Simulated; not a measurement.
The structure below was relaxed with DFT with PBEsol, PAW potentials and a 420 eV plane-wave cutoff, no spin-orbit coupling, earlier PAW set.

```
CELL_PARAMETERS angstrom
      4.17591     0.00000     0.00000
      0.00000     4.17591     0.00000
      0.00000     0.00000     4.17591
ATOMIC_POSITIONS crystal
  Ti 0.50000 0.50000 0.50000
  Ba 0.00000 0.00000 0.00000
  C  0.50000 0.50000 0.00000
  C  0.50000 0.00000 0.50000
  C  0.00000 0.50000 0.50000
```

Q: Find the space group and the Wyckoff positions.

A: Space group Pm-3m (No. 221); a = b = c = 4.1759 Å, α = β = γ = 90.00°

```csv
atom,site,symmetry,x,y,z
Ti,1b,m-3m,0.5000,0.5000,0.5000
Ba,1a,m-3m,0.0000,0.0000,0.0000
C,3c,4/mm.m,0.0000,0.5000,0.5000
```

Q: Describe the coordination.

A: The crystal has 5 atoms in its conventional cell. Cell: a = 4.176 Å, b = 4.176 Å, c = 4.176 Å, α = 90.00°, β = 90.00°, γ = 90.00°. Ti sees 6 C at 2.088 Å and 8 Ba at 3.616 Å. Ba has 12 C at 2.953 Å and 8 Ti at 3.616 Å. C is surrounded by 2 Ti at 2.088 Å and 4 Ba at 2.953 Å (octahedral). (Neighbours: up to the widest gap in distance over summed covalent radii, below 1.35, at either atom; the longer Ti-Ti and Ba-Ba contacts left out.)

Whether these cells are dynamically stable was not tested. The final runs are not spin-polarised. The cell was made from BaTiO3 by this change: O → C; the result is a hypothetical phase, not in the database extracts checked. BaTiC3 has a high density of states at the Fermi level and may be magnetic at this level.
